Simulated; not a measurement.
## SiC: tensor shear ε_xz = +2.00 %

Consider SiC (space group P6_3mc, No. 186; a = 3.078 Å, c = 10.076 Å). Axes: x lies along a and z along c of the hexagonal cell.

One thing is altered: tensor shear ε_xz = +2.00 % (engineering shear γ = 0.0400), atoms relaxed at fixed cell.

Calculations: unnamed code, PBEsol, PAW, cutoff 420 eV, no SOC. Settings: 12×12×4 k-points, 0.05 eV Fermi–Dirac smearing.

The volume per atom stays 10.33 Å³ and the space group changes from P6_3mc (No. 186) to Cc (No. 9). The shortest interatomic distance falls by 0.009 Å (1.883 Å → 1.874 Å) and the energy goes up by 8.1 meV/atom. The pressure (mean of the normal stresses, compression positive) is nearly the same (-0.01 GPa against 0.04 GPa) and the band gap falls by 0.20 eV (2.12 eV → 1.92 eV). The gap character amounts to indirect, Γ → V₂ and the smallest direct gap drops by 0.08 eV (3.24 eV → 3.16 eV). The valence-band top at Γ (three highest levels, from the VBM) becomes 0.00, -0.14, -0.32 eV (base: 0.00, 0.00, -0.05 eV) and the valley order (the lowest conduction-band minima on the path, energy above the VBM, named in the base's zone) comes out as M (1/2, 1/2, 0) 1.92 eV; M (0, 1/2, 0) 2.00 eV; L (1/2, 1/2, 1/2) 2.34 eV. The stress (xx, yy, zz, yz, xz, xy; compression positive) is (-0.22, 0.14, 0.21, 0.00, -6.25, 0.00) GPa.

Final structure:

```yaml
crystal:
  lattice:
    - [3.07808, 0.00000, 0.06156]
    - [-1.53904, 2.66570, -0.03078]
    - [0.20152, 0.00000, 10.07605]
  atoms:
    - { symbol: Si, position: [0.00245, 0.00126, 0.50030] }
    - { symbol: Si, position: [0.00119, 0.99874, 0.00030] }
    - { symbol: Si, position: [0.33475, 0.66571, 0.25021] }
    - { symbol: Si, position: [0.66904, 0.33429, 0.75021] }
    - { symbol: C, position: [0.99820, 0.99948, 0.31287] }
    - { symbol: C, position: [0.99871, 0.00052, 0.81287] }
    - { symbol: C, position: [0.33032, 0.66498, 0.06226] }
    - { symbol: C, position: [0.66534, 0.33502, 0.56226] }
```

The cells carry an imposed strain or load. No phonon test of stability was made. k-point labels follow each cell's own Brillouin zone.
